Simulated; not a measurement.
Input:

```yaml
crystal:
  lattice:
    - [3.21648, 0.00000, 0.00000]
    - [0.00000, 4.54879, 0.00000]
    - [0.00000, 0.00000, 24.64944]
  atoms:
    - { symbol: N, position: [0.75000, 0.49191, 0.30295] }
    - { symbol: Ga, position: [0.25000, 0.29237, 0.31270] }
    - { symbol: N, position: [0.25000, 0.99012, 0.36894] }
    - { symbol: Ga, position: [0.75000, 0.74523, 0.36742] }
    - { symbol: N, position: [0.75000, 0.49431, 0.43453] }
    - { symbol: Ga, position: [0.25000, 0.24416, 0.43527] }
    - { symbol: N, position: [0.25000, 0.99218, 0.50000] }
    - { symbol: Ga, position: [0.75000, 0.74162, 0.50000] }
    - { symbol: N, position: [0.75000, 0.49431, 0.56547] }
    - { symbol: Ga, position: [0.25000, 0.24416, 0.56473] }
    - { symbol: N, position: [0.25000, 0.99012, 0.63106] }
    - { symbol: Ga, position: [0.75000, 0.74523, 0.63258] }
    - { symbol: N, position: [0.75000, 0.49191, 0.69705] }
    - { symbol: Ga, position: [0.25000, 0.29237, 0.68730] }
```

No spin polarisation.

The values are results of plane-wave PAW DFT at the PBE level (unnamed code 420 eV), no SOC, earlier PAW set, not measurements. Γ-centred 10×7×1 mesh, Fermi–Dirac width 0.05 eV. The cell is a slab with vacuum along z.

**Question.** Predict the layer's space group, gap character, band gap and smallest direct gap.

**Answer.** The layer's space group (with vacuum) is Pmm2 (No. 25) and the gap character comes out as indirect, k = (0, 0.143, 0) in the run's primitive reciprocal basis → Γ. The band gap is 1.42 eV. The smallest direct gap comes out as 1.44 eV.

No phonon test of stability was made. The cell was made from GaN in the zinc blende structure (space group F-43m, No. 216) by this change: a free-standing slab of 7 layers (14 atoms, 2 a layer) is cut normal to [110], with 15 Å of vacuum and the in-plane cell held at bulk. This is not the structure that GaN has at room temperature and ambient pressure.
